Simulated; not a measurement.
Reference: LiF (Fm-3m), PBE, rigid bands (plane waves, PAW, scalar-relativistic); axes and stresses refer to this cell.

```
LiF
1.0
    0.00000     2.00394     2.00394
    2.00394     0.00000     2.00394
    2.00394     2.00394     0.00000
Li F
1 1
Cartesian
  0.00000   0.00000   0.00000
  2.00394   2.00394   2.00394
```

Seebeck coefficient, n-type 1e19 cm⁻³: -284 μV/K
band gap: 9.22 eV
hole conductivity mass: 3.6 mₑ

Q: After one change the values are Seebeck coefficient, n-type 1e19 cm⁻³ -280 μV/K; band gap 8.64 eV; hole conductivity mass 3.1 mₑ. What was changed between the two runs?
(A) biaxial stress in (001) of -1.2 GPa (compression positive)
(B) biaxial stress in (111) of -1.2 GPa (compression positive)
(C) hydrostatic pressure of -3.6 GPa (compression positive)
(D) biaxial stress in (111) of -4.8 GPa (compression positive)

A: D, biaxial stress in (111) of -4.8 GPa (compression positive)

Masses are for dilute carriers at 300 K, harmonic means over directions unless an axis is named. Seebeck coefficients are for the stated density at 300 K, with one relaxation time for all states and whether or not that doping can be reached. Spin-orbit coupling is left out unless a row names it. Cells were relaxed with PBEsol, and stresses and pressures are the targets of that relaxation; PBE itself gives a pressure of 3.3 GPa in the reference cell.  The structure type is held under load, also where the real crystal would transform.
